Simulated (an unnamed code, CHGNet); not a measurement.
## LiAlO2 (R-3m, No. 166, 4 atoms in the cell; start mp-8001; the layered α phase, not the tetragonal γ phase; a and c are those of the hexagonal cell): properties by level of theory

```tsv
level (code)	equilibrium lattice constant a (Å)	lattice parameter c (Å)
CHGNet 0.3.0	2.831	14.367
PBE-D4 (unnamed code)	[?]	14.160
r²SCAN (unnamed code)	2.797	14.162
```

Task: Complete the blanks.

Result: 
- PBE-D4 (unnamed code), equilibrium lattice constant a (Å): 2.807

Caveats: the relaxation could not lower the start's symmetry, so the cell can be a saddle point above a distorted one (CHGNet 0.3.0, PBE-D4, r²SCAN). The unnamed code's density-functional and Hartree–Fock values are scalar-relativistic unless marked +SOC, with PAW data made under PBE.

A start named mp-… is a Materials Project structure, which need not be a measured phase.
